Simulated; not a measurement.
**A computed series for Mg2Sn: response to strain**

The reference is Mg2Sn in a hypothetical cubic Laves (MgCu2 type) structure (space group Fd-3m, No. 227; a = 8.238 Å), which has no gap here. Real Mg2Sn is a semiconductor with the antifluorite structure (Fm-3m), so these values don't describe it. Axes: x, y, z lie along the cube axes.

Strains are applied to the cell and any free atomic positions relax; under biaxial strain the out-of-plane vector relaxes too.

Calculations: PBEsol, no spin-orbit coupling.

Notes on the quantities. energy relative to the base: free energy F; pressure: mean of the normal stresses, compression positive.

| change | energy relative to the base | volume per atom | space group | pressure |
|---|---|---|---|---|
| base | 0 meV/atom | 23.30 Å³ | Fd-3m (No. 227) | 0.0 GPa |
| biaxial strain +3.34 %, plane normal [001], relaxed out of plane | +3.9 meV/atom | 23.70 Å³ | I4_1/amd (No. 141) | -0.6 GPa |
| isotropic strain −0.48 % | +0.6 meV/atom | 22.96 Å³ | Fd-3m (No. 227) | 0.6 GPa |
| isotropic strain +5.99 % | +81 meV/atom | 27.74 Å³ | Fd-3m (No. 227) | -5.0 GPa |
| uniaxial strain ε_yy = −4.26 % | +7.0 meV/atom | 22.30 Å³ | I4_1/amd (No. 141) | 2.0 GPa |

Without a gap, meshes like the base's 10×10×10 leave anisotropic stresses uncertain by several tenths of a GPa, and small strain energies with them. Whether these cells are dynamically stable was not tested.
